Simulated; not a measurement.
Consider TiS2 in the CdI2 type structure (space group P-3m1, No. 164; a = 3.410 Å, c = 5.741 Å; layered, stacked along the Cartesian z axis).

Structures relaxed with the program, r2SCAN+rVV10, PAW, cutoff 500 eV, spin-orbit coupling left out.

Base:

Simulated powder pattern, Cu Kα1, λ = 1.54056 Å (kinematic, ideal powder, no thermal factors, no anomalous dispersion; the 10 strongest lines at most, above 2 %, up to 2θ = 90°):

| 2θ (°) | I/Imax (%) | hkl |
|---|---|---|
| 15.42 | 59 | (001) |
| 34.11 | 100 | (011) |
| 43.95 | 55 | (012) |
| 53.72 | 28 | (110) |
| 56.24 | 9.4 | (111) |
| 57.33 | 21 | (103) |
| 65.18 | 13 | (201) |
| 71.84 | 11 | (202) |
| 89.10 | 13 | (114) |
| 89.34 | 11 | (121) |

One thing is altered: a fraction x = 0.667 of the Ti sites is given to Sn, ordered in a cell of 9 atoms (starting symmetry P-3m1) and fully relaxed.

Starting cell:

```yaml
crystal:
  lattice:
    - [-1.77684, -3.07758, 0.00000]
    - [-1.77684, 3.07758, 0.00000]
    - [0.00000, 0.00000, -17.94792]
  atoms:
    - { symbol: Ti, position: [0.00000, 0.00000, 0.00000] }
    - { symbol: Sn, position: [0.00000, 0.00000, 0.66667] }
    - { symbol: Sn, position: [0.00000, 0.00000, 0.33333] }
    - { symbol: S, position: [0.66667, 0.33333, 0.91836] }
    - { symbol: S, position: [0.66667, 0.33333, 0.58503] }
    - { symbol: S, position: [0.66667, 0.33333, 0.25170] }
    - { symbol: S, position: [0.33333, 0.66667, 0.74830] }
    - { symbol: S, position: [0.33333, 0.66667, 0.41497] }
    - { symbol: S, position: [0.33333, 0.66667, 0.08164] }
```

How do the reflections move or split?


Simulated powder pattern, Cu Kα1, λ = 1.54056 Å (kinematic, ideal powder, no thermal factors, no anomalous dispersion; the 10 strongest lines at most, above 2 %, up to 2θ = 90°):

```tsv
2θ (°)	d (Å)	I/Imax (%)	hkl
9.99	8.842	14	(002)
15.02	5.895	88	(003)
28.71	3.106	22	(100)
32.55	2.748	100	(013)
42.23	2.138	63	(016)
50.87	1.794	28	(110)
53.35	1.716	19	(113)
55.27	1.661	21	(109)
61.71	1.502	14	(203)
68.19	1.374	14	(206)
```

The substituted cell's list starts at (002): its (001) superlattice line (d = c = 17.68 Å) lies at a lower angle, outside the range covered, and is left out whatever its strength. The indices refer to each structure's own conventional cell; one index is shown for lines that coincide.

Each cell is one ordered arrangement of few atoms, which overstates ordering effects compared with a random alloy. Stability against distortions was not tested. All final runs are without spin polarisation.
